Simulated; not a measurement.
Functionals compared on NH3 on the 1x1 (101) surface of anatase TiO2 (cut with top plane O), one in a 2x1 cell, started at the site 'bridge O-O (span 2.8 Å)', in the program (plane waves, PAW). The structure was relaxed with PBE; the other rows are single points on it, each with its references at the same level. Cutoff 420 eV (500 eV for r2SCAN). HSE06 used the coarser mesh 2x3x1.

Host crystal: anatase TiO2, with a band gap (PBE, scalar-relativistic without spin-orbit coupling).

Model: 40-atom slab, 9.4 Å thick at the start under the adsorbate (thin: gaps and levels are the slab's own), 3x4x1 mesh, Fermi-Dirac 0.01 eV, dipole correction, 14 atoms held, the rest relaxed; no symmetry held; no spin, no spin-orbit, no U, no dispersion correction. At the end it is bonded to Ti. In PBE it is, or lies within 0.03 eV of, the lowest of the starts that converged. These notes are the PBE run's. Adsorption energies are against NH3(g). A negative adsorption energy means that the adsorbate is more stable on the surface than in its reference.

A dash marks a value that is undefined for that row or was read on another mesh.

| functional | adsorption energy (eV) | gap of the slab on its k-mesh (eV) | highest filled level below the top vacuum level (eV) | rough cost of the single point |
|---|---|---|---|---|
| PBE | -0.79 | 2.51 | 5.52 | – |
| RPBE | -0.54 | 2.55 | 5.41 | roughly 4 core-minutes |
| r2SCAN | -1.01 | 2.87 | 5.83 | around 7 core-minutes (rough) |
| HSE06 | -0.88 | – | – | about 110 core-minutes (a rough figure) |

The program is a first-principles code.
